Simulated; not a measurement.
Start from InSb in the zinc blende structure (space group F-43m, No. 216).

```yaml
crystal:
  lattice:
    - [0.00000, 3.25957, 3.25957]
    - [3.25957, 0.00000, 3.25957]
    - [3.25957, 3.25957, 0.00000]
  atoms:
    - { symbol: Sb, position: [0.75000, 0.75000, 0.75000] }
    - { symbol: In, position: [0.00000, 0.00000, 0.00000] }
```

Cartesian axes are those of the cell as printed.

Method: PBEsol, spin-orbit coupling left out.

For the base:

The volume per atom is 34.63 Å³.

One thing is altered: compressive biaxial strain of 1.32 % in the plane normal to [110], as in epitaxy on a mismatched substrate; the out-of-plane cell vector and the atoms relax.

Task: Estimate the effect on the energy relative to the base, volume per atom and valley order.

Result: The energy grows by 3.1 meV/atom; the volume per atom drops by 0.57 Å³, from 34.63 Å³ to 34.06 Å³; the valley order (the lowest conduction-band minima on the path, energy above the VBM, named in the base's zone) comes out as Γ 0.01 eV; L along [1-11] 0.32 eV; L along [111] 0.52 eV; a point along [001], about 0.8 Å⁻¹ from Γ 1.00 eV.

PBEsol wrongly closes the gap of InSb: in the base, the s-like level at Γ lies below the threefold p-like level, where filled and empty bands touch. The Γ entry above is therefore a p-like level split off by the strain, not the s-like conduction-band minimum of real InSb. With Sb present, leaving out spin-orbit coupling can also change the band edges. Whether these cells are dynamically stable was not tested. All final runs are without spin polarisation.
